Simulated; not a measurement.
Start of a relaxation of (GaAs)9/(MgSe)1 wurtzite (10-10) superlattice on GaAs (GaAs and MgSe held in this type, which need not be the stable form):

```
CELL_PARAMETERS angstrom
      4.05029     0.00000     0.00000
      0.00000     6.67414     0.00000
      0.00000     0.00000    35.32113
ATOMIC_POSITIONS crystal
  Ga 0.00000 0.00000 0.00000
  As 0.00000 0.37600 0.00000
  Ga 0.50000 0.50000 0.03309
  As 0.50000 0.87600 0.03309
  Ga 0.50000 0.00000 0.09927
  As 0.50000 0.37600 0.09927
  Ga 0.00000 0.50000 0.13236
  As 0.00000 0.87600 0.13236
  Ga 0.00000 0.00000 0.19854
  As 0.00000 0.37600 0.19854
  Ga 0.50000 0.50000 0.23163
  As 0.50000 0.87600 0.23163
  Ga 0.50000 0.00000 0.29781
  As 0.50000 0.37600 0.29781
  Ga 0.00000 0.50000 0.33090
  As 0.00000 0.87600 0.33090
  Ga 0.00000 0.00000 0.39708
  As 0.00000 0.37600 0.39708
  Ga 0.50000 0.50000 0.43017
  As 0.50000 0.87600 0.43017
  Ga 0.50000 0.00000 0.49635
  As 0.50000 0.37600 0.49635
  Ga 0.00000 0.50000 0.52944
  As 0.00000 0.87600 0.52944
  Ga 0.00000 0.00000 0.59562
  As 0.00000 0.37600 0.59562
  Ga 0.50000 0.50000 0.62871
  As 0.50000 0.87600 0.62871
  Ga 0.50000 0.00000 0.69489
  As 0.50000 0.37600 0.69489
  Ga 0.00000 0.50000 0.72798
  As 0.00000 0.87600 0.72798
  Ga 0.00000 0.00000 0.79416
  As 0.00000 0.37600 0.79416
  Ga 0.50000 0.50000 0.82725
  As 0.50000 0.87600 0.82725
  Mg 0.50000 0.00000 0.89587
  Se 0.50000 0.37600 0.89587
  Mg 0.00000 0.50000 0.93139
  Se 0.00000 0.87600 0.93139
```

Calculation: PBE (plane waves to 420 eV, PAW). No spin–orbit coupling. Its k-point mesh 8×5×1, Fermi–Dirac width 0.01 eV.

Held fixed: cell quantities a, b, angles; free forces relaxed under 0.02 eV/Å.

Question: What does it relax into, and how much energy is released?

Answer: The energy falls by 0.229 eV, and the end has space group Pmn2_1, which the start had and the run cannot lower.

```
CELL_PARAMETERS angstrom
      4.05029     0.00000     0.00000
      0.00000     6.67414     0.00000
      0.00000     0.00000    35.45744
ATOMIC_POSITIONS crystal
  Ga 0.00000 0.01217 0.00445
  As 0.00000 0.37936 0.00030
  Ga 0.50000 0.49267 0.03451
  As 0.50000 0.86923 0.03443
  Ga 0.50000 0.99872 0.10042
  As 0.50000 0.37254 0.10075
  Ga 0.00000 0.49779 0.13361
  As 0.00000 0.87204 0.13332
  Ga 0.00000 0.99864 0.19926
  As 0.00000 0.37272 0.19956
  Ga 0.50000 0.49867 0.23246
  As 0.50000 0.87276 0.23224
  Ga 0.50000 0.99890 0.29818
  As 0.50000 0.37301 0.29838
  Ga 0.00000 0.49898 0.33130
  As 0.00000 0.87307 0.33114
  Ga 0.00000 0.99905 0.39708
  As 0.00000 0.37315 0.39723
  Ga 0.50000 0.49905 0.43018
  As 0.50000 0.87315 0.43002
  Ga 0.50000 0.99898 0.49595
  As 0.50000 0.37307 0.49611
  Ga 0.00000 0.49890 0.52908
  As 0.00000 0.87301 0.52887
  Ga 0.00000 0.99867 0.59480
  As 0.00000 0.37276 0.59502
  Ga 0.50000 0.49864 0.62800
  As 0.50000 0.87272 0.62770
  Ga 0.50000 0.99779 0.69364
  As 0.50000 0.37204 0.69394
  Ga 0.00000 0.49872 0.72683
  As 0.00000 0.87254 0.72651
  Ga 0.00000 0.99267 0.79274
  As 0.00000 0.36923 0.79282
  Ga 0.50000 0.51217 0.82281
  As 0.50000 0.87936 0.82695
  Mg 0.50000 0.01010 0.89668
  Se 0.50000 0.39642 0.89095
  Mg 0.00000 0.51010 0.93058
  Se 0.00000 0.89642 0.93630
```
